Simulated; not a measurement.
Subject: the strain energy of SrTiO3, cell A over cell B. The value is E(A) − E(B), in meV per atom.

A: SrTiO3 (I4/mcm), 80 atoms in the cell, strained: lattice held at the given values; spin state with PBE: run without spin, k-point mesh 2×2×3 on the run's own vectors.
```
CELL_PARAMETERS angstrom
     11.15511     0.00000     0.00000
      0.00000    11.15511     0.00000
      0.00000     0.00000     7.76681
ATOMIC_POSITIONS crystal
  Sr 0.00000 0.25000 0.25000
  Sr 0.25000 0.00000 0.25000
  Sr 0.25000 0.00000 0.75000
  Sr 0.00000 0.25000 0.75000
  Ti 0.00000 0.00000 0.00000
  Ti 0.25000 0.25000 0.00000
  Ti 0.25000 0.25000 0.50000
  Ti 0.00000 0.00000 0.50000
  O  0.13548 0.38548 0.00000
  O  0.36452 0.11452 0.00000
  O  0.11452 0.13548 0.00000
  O  0.38548 0.36452 0.00000
  O  0.25000 0.25000 0.25000
  O  0.00000 0.00000 0.25000
  O  0.38548 0.13548 0.50000
  O  0.11452 0.36452 0.50000
  O  0.36452 0.38548 0.50000
  O  0.13548 0.11452 0.50000
  O  0.00000 0.00000 0.75000
  O  0.25000 0.25000 0.75000
  Sr 0.00000 0.75000 0.25000
  Sr 0.25000 0.50000 0.25000
  Sr 0.25000 0.50000 0.75000
  Sr 0.00000 0.75000 0.75000
  Ti 0.00000 0.50000 0.00000
  Ti 0.25000 0.75000 0.00000
  Ti 0.25000 0.75000 0.50000
  Ti 0.00000 0.50000 0.50000
  O  0.13548 0.88548 0.00000
  O  0.36452 0.61452 0.00000
  O  0.11452 0.63548 0.00000
  O  0.38548 0.86452 0.00000
  O  0.25000 0.75000 0.25000
  O  0.00000 0.50000 0.25000
  O  0.38548 0.63548 0.50000
  O  0.11452 0.86452 0.50000
  O  0.36452 0.88548 0.50000
  O  0.13548 0.61452 0.50000
  O  0.00000 0.50000 0.75000
  O  0.25000 0.75000 0.75000
  Sr 0.50000 0.25000 0.25000
  Sr 0.75000 0.00000 0.25000
  Sr 0.75000 0.00000 0.75000
  Sr 0.50000 0.25000 0.75000
  Ti 0.50000 0.00000 0.00000
  Ti 0.75000 0.25000 0.00000
  Ti 0.75000 0.25000 0.50000
  Ti 0.50000 0.00000 0.50000
  O  0.63548 0.38548 0.00000
  O  0.86452 0.11452 0.00000
  O  0.61452 0.13548 0.00000
  O  0.88548 0.36452 0.00000
  O  0.75000 0.25000 0.25000
  O  0.50000 0.00000 0.25000
  O  0.88548 0.13548 0.50000
  O  0.61452 0.36452 0.50000
  O  0.86452 0.38548 0.50000
  O  0.63548 0.11452 0.50000
  O  0.50000 0.00000 0.75000
  O  0.75000 0.25000 0.75000
  Sr 0.50000 0.75000 0.25000
  Sr 0.75000 0.50000 0.25000
  Sr 0.75000 0.50000 0.75000
  Sr 0.50000 0.75000 0.75000
  Ti 0.50000 0.50000 0.00000
  Ti 0.75000 0.75000 0.00000
  Ti 0.75000 0.75000 0.50000
  Ti 0.50000 0.50000 0.50000
  O  0.63548 0.88548 0.00000
  O  0.86452 0.61452 0.00000
  O  0.61452 0.63548 0.00000
  O  0.88548 0.86452 0.00000
  O  0.75000 0.75000 0.25000
  O  0.50000 0.50000 0.25000
  O  0.88548 0.63548 0.50000
  O  0.61452 0.86452 0.50000
  O  0.86452 0.88548 0.50000
  O  0.63548 0.61452 0.50000
  O  0.50000 0.50000 0.75000
  O  0.75000 0.75000 0.75000
```

B: SrTiO3 (I4/mcm), 80 atoms in the cell, the relaxed perfect crystal repeated, atoms not moved again; this is a cell whose start was taken from, or built on, an entry of a structure database, and that this text hasn't matched to a measured one; spin state with PBE: run without spin, k-point mesh 2×2×3 on the run's own vectors.

All numbers come from an electronic-structure code, plane waves with PAW, the program's default PAW set, cutoff 420 eV, 500 eV for r2SCAN. The structures are at rest with PBE, within the held lattices; other levels are single points on them. HSE06 runs on coarser k-point meshes, mended by the PBE difference between the two meshes. Neutral cells; Fermi-Dirac smearing of at most 0.05 eV in the solids, energies taken to zero width. The lattices are those relaxed with PBE or held as stated, so at other levels the solids can be strained, which adds to the spread. Larger cells are relaxed from a start prepared with the learned potential CHGNet, on a coarser mesh till forces fall under 0.03 eV/Å, which some starts already meet. A dispersion term (D3(BJ), or D4 for r2SCAN) was computed beside these levels and is taken off wherever the name lacks it. The PAW files were made for PBE and serve at the other functionals too. Space groups of crystals are read within 0.01 Å. Nuclei at rest; no vibrational terms. No structure search was made; lower ones may exist.

Task: What is the computed value (r2SCAN)?

Result: 0 meV/atom for A less B, too close to call.

Task: How does the value move with the functional?

Result: 
| Level | value (meV/atom) | less r2SCAN |
|---|---|---|
| PBE | 3 | 3 |
| HSE06 | -1 | -1 |

The levels shown span only 4 meV/atom, too little to tell them apart.
